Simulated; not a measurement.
We look at the formation energy of ZnSe (Imm2) from the elements. Reaction: Se (P3₁21) + Zn (hcp) → ZnSe (Imm2). Negative: the products are lower in energy. The value is per atom of the solid.

ZnSe (Imm2), 4 atoms in the cell, strained: lattice held at the given values, k-point mesh 5×8×7 on the run's own vectors.
```yaml
crystal:
  lattice:
    - [5.54950, 0.00000, 0.00000]
    - [0.00000, 3.92409, 0.00000]
    - [0.00000, 0.00000, 4.09346]
  atoms:
    - { symbol: Zn, position: [0.99590, 0.00000, 0.00000] }
    - { symbol: Se, position: [0.25410, 0.50000, 0.00000] }
    - { symbol: Zn, position: [0.49590, 0.50000, 0.50000] }
    - { symbol: Se, position: [0.75410, 0.00000, 0.50000] }
```

Se (P3₁21), 3 atoms in the cell, k-point mesh 12×12×8 on the run's own vectors. Conventional cell: a = b = 4.0658 Å, c = 5.1310 Å, α = β = 90.00°, γ = 120.00°.

Zn (hcp, P6₃/mmc), 2 atoms in the cell, k-point mesh 30×30×12 on the run's own vectors. Conventional cell: a = b = 2.618 Å, c = 4.803 Å, α = β = 90.00°, γ = 120.00°.

Computed with an electronic-structure code (plane waves, PAW), the program's default PAW set, cutoff 420 eV, 500 eV for r2SCAN. The structures are at rest with PBE+D3(BJ), within the held lattices; other levels are single points on them. HSE06 runs on coarser k-point meshes, mended by the PBE difference between the two meshes. Some cells are metallic or hold partly filled levels, where a hybrid on a coarse mesh is less sure. Neutral cells; Fermi-Dirac smearing of at most 0.10 eV in the solids, energies taken to zero width. The lattices are those relaxed with PBE+D3(BJ) or held as stated, so at other levels the solids can be strained, which adds to the spread. A dispersion term (D3(BJ), or D4 for r2SCAN) was computed beside these levels and is taken off wherever the name lacks it. Static lattices, no vibrational contributions.

Give the value at the level r2SCAN+D4.

-0.85 eV/atom, for Se (P3₁21) + Zn (hcp) → ZnSe (Imm2).

List the value at the remaining levels and say how far they part.


```tsv
Functional	value (eV/atom)	less r2SCAN+D4
PBE	-0.72	0.13
r2SCAN	-0.86	-0.01
HSE06	-0.91	-0.06
```

The levels span 0.19 eV/atom, from HSE06 (-0.91) to PBE (-0.72).

The program is a first-principles code.
